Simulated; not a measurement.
Step 4 of a relaxation of a melt-quenched model of amorphous Si₂₄O₄₉Zn. It is a model cell: composition and starting density were chosen by hand, and all elements were melted together.

```xyz
74
Lattice="10.4516 -0.2561 0.1469 -0.2561 10.2237 -0.1139 0.1469 -0.1139 10.4247" Properties=species:S:1:pos:R:3 pbc="T T T"
Si     0.0581     9.5676     4.7412
Si     0.6530     4.4996     6.6104
Si    10.2265     9.1237     7.9890
Si     2.8494     8.6511     3.8243
Si     9.4809    10.0248     0.5354
Si     8.7565     2.7544     1.1034
Si     6.9133     1.7198     7.4780
Si     5.8917     3.3751     1.2132
Si     4.0449     7.7005     9.8992
Si     1.8548     8.9095     1.0836
Si     5.7509     8.3712     4.7978
Si     8.9869     3.6917     8.7132
Si     2.5295     2.6924     5.2482
Si     6.8985     5.7893     5.3548
Si     7.9161     5.1677     2.5062
Si     3.0678     5.2510     8.4378
Si     2.9420     6.4408     1.9098
Si     3.4826     2.8051    10.0289
Si     9.1442     6.2840     7.2805
Si     3.2496     3.2295     2.3764
Si     5.0048     3.8203     6.6722
Si     5.3798     9.3538     7.7537
Si     2.8546     0.6254     7.6958
Si     8.3284     8.2340     2.8393
O     10.2572     3.2651     7.7690
O      4.5180     4.8347     7.8397
O      2.5543     1.4102     6.2723
O      6.0283     8.8334     6.3430
O      3.1431     8.9950    10.3450
O      3.8603     9.8469     7.4249
O      2.4830     9.4990     2.4741
O      0.5232     9.7106     0.6908
O      4.1732     6.9030     0.8547
O      9.6096     1.3695     1.1202
O      3.0469     7.0669     3.4248
O      8.6447     5.2646     8.4563
O      5.4129     2.3513     7.2253
O      4.8857     3.0669     2.4689
O      9.7965     9.4717     6.4206
O      2.8681     4.8317     2.1597
O      9.4224     9.7496     9.3109
O      5.3088     8.2536     8.9967
O      2.7239     4.2043     9.6312
O      6.3465     4.4594     6.0673
O      1.5769     8.9213     4.8460
O     10.1524     5.4665     6.2681
O      8.9502     3.8778     2.3053
O      7.6590     1.5383     6.0710
O      5.6616     6.7318     4.8616
O      0.2171     0.8815     4.3221
O      6.5979     4.8333     1.5615
O      6.6190     0.3465     8.3300
O      2.6253     2.4489     3.6467
O      3.1193     6.7845     8.9226
O      8.4495     9.2031     1.5158
O      7.8632     6.6738     6.3516
O      7.7280     5.1857     4.1116
O      1.1247     3.5261     5.4096
O      3.8056     3.6546     5.5934
O      9.4100     3.5022    10.2502
O      9.9290     7.5068     8.0277
O      7.1563     2.3394     1.0764
O      1.9333     5.1884     7.2976
O      8.3363     6.7206     2.1856
O      1.6315     7.2623     1.2728
O      7.7250     2.7339     8.4512
O      9.5964     8.3520     3.8915
O      2.7191     2.4468     1.0371
O      5.0936     3.1445    10.2893
O      1.3123     9.9066     7.9711
O      6.9687     8.6679     3.7058
O      4.3285     9.0742     4.3817
O      3.1450     1.7042     8.8888
Zn     9.2687     1.2757     5.4023
```

Method: PBE, scalar-relativistic without spin-orbit coupling (plane waves to 420 eV, PAW). Sampling: the zone centre alone; Fermi-Dirac width 0.02 eV; no spin polarisation.

### Question
Predict the force on each atom.

### Answer

```
atom     Fx     Fy     Fz
----  -----  -----  -----
Si1   -0.15   0.19  -0.33
Si2   -0.01   0.00   0.05
Si3    0.01  -0.19   0.25
Si4    0.01  -0.11  -0.10
Si5    0.04  -0.02   0.10
Si6   -0.10   0.11   0.01
Si7   -0.21   0.10  -0.01
Si8    0.06   0.02   0.03
Si9    0.01   0.01  -0.01
Si10   0.02  -0.01  -0.05
Si11   0.12  -0.05   0.02
Si12  -0.01  -0.02   0.11
Si13   0.12   0.06   0.02
Si14   0.04  -0.01  -0.04
Si15   0.07  -0.06  -0.03
Si16   0.03   0.09  -0.04
Si17   0.01   0.06   0.01
Si18   0.06   0.09  -0.08
Si19   0.00   0.01   0.02
Si20   0.09   0.05  -0.01
Si21   0.02  -0.19  -0.01
Si22   0.01  -0.02   0.02
Si23   0.02  -0.04   0.00
Si24  -0.01   0.06   0.04
O25    0.03   0.04  -0.13
O26   -0.02   0.05   0.03
O27   -0.04   0.01   0.00
O28   -0.02  -0.02  -0.03
O29   -0.01   0.00   0.02
O30   -0.03   0.00  -0.01
O31    0.00   0.01   0.04
O32   -0.06   0.00   0.00
O33    0.00  -0.01   0.02
O34    0.05  -0.05  -0.02
O35   -0.01   0.07   0.01
O36    0.01   0.01  -0.03
O37    0.08   0.02  -0.02
O38   -0.06   0.00   0.00
O39    0.03  -0.07   0.07
O40   -0.01  -0.06   0.02
O41   -0.01  -0.01  -0.08
O42   -0.01  -0.01   0.00
O43    0.00  -0.06   0.04
O44    0.07   0.04   0.07
O45    0.04  -0.03   0.06
O46   -0.01   0.00   0.00
O47   -0.01   0.05  -0.02
O48   -0.11   0.05  -0.01
O49   -0.01   0.04   0.00
O50    0.14  -0.21  -0.06
O51   -0.02   0.00  -0.01
O52    0.00  -0.01   0.01
O53   -0.02  -0.05   0.04
O54    0.00  -0.03  -0.02
O55    0.01   0.03  -0.01
O56    0.01   0.00  -0.01
O57   -0.10  -0.06   0.04
O58    0.02   0.02  -0.02
O59   -0.08  -0.03  -0.03
O60    0.06  -0.01  -0.07
O61   -0.01   0.03  -0.04
O62    0.02  -0.01   0.00
O63   -0.03  -0.05   0.09
O64    0.01   0.00   0.01
O65   -0.01   0.00   0.00
O66   -0.02   0.01   0.07
O67    0.04   0.05   0.05
O68   -0.03  -0.03   0.06
O69   -0.06  -0.02  -0.03
O70    0.02   0.07  -0.03
O71   -0.01  -0.02   0.02
O72   -0.02   0.04   0.00
O73   -0.01  -0.01   0.02
Zn74  -0.06   0.09  -0.04
```
(forces in eV/Å)
